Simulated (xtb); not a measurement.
xtb 6.7.1, GFN2-xTB: Si(NMe2)2(OiPr)2 (CC(C)O[Si](OC(C)C)(N(C)C)N(C)C), 41 atoms. The geometry is a generated start, not checked to be a minimum at this level.

| Item | Result |
|---|---|
| run flags | --grad |
| method | GFN2-xTB |
| --acc | 1 (default) |
| --etemp (K) | 300 (default) |
| basis functions | 92 |
| valence electrons | 92 |

One run each on 1 thread. Values of broydamp tried: 0.02, 0.05, 0.1, 0.2, 0.4 (default), 0.6, 0.8, 1.

Which value of broydamp needs the fewest SCC iterations, and what happens away from it?

Fewest SCC iterations, within one of each other: 0.4 (default) with 12, 0.6 with 12, 0.8 with 12, 1 with 13. The count rises to 21 at 0.02. All converge to one solution.

```
broydamp       SCC iterations            end
-------------  --------------  -------------
0.02                       21  same solution
0.05                       20  same solution
0.1                        17  same solution
0.2                        14  same solution
0.4 (default)              12  same solution
0.6                        12  same solution
0.8                        12  same solution
1                          13  same solution
```
